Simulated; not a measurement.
Tunnelling through a barrier is set by its complex band structure: the current falls as exp(−2κd) with the smallest κ.

Here is the system:

```yaml
crystal:
  lattice:
    - [8.06886, 0.00000, 0.00000]
    - [4.03443, 7.90376, 0.00000]
    - [4.03443, -0.68645, 2.22583]
  atoms:
    - { symbol: Ag, position: [0.66569, 0.00098, 0.00098] }
    - { symbol: Ag, position: [0.83235, 0.50098, 0.50098] }
    - { symbol: I, position: [0.28775, 0.37892, 0.37892] }
    - { symbol: I, position: [0.45441, 0.87892, 0.87892] }
```

Space group of this cell: P6_3mc, wurtzite. The cell is taken as given.

Transport runs along the normal of the first two printed cell vectors, the (111) plane of the conventional cell.

No gap correction and no spin-orbit coupling; mid-gap values are interpolated between computed energies.

Problem. Compute, with r2SCAN run with an electronic-structure code, the band gap and the smallest decay constant κ at mid-gap.

Solution. Gap 1.87 eV on a 14×14×14 mesh; κ = 0.161 1/Å, at the zone centre.
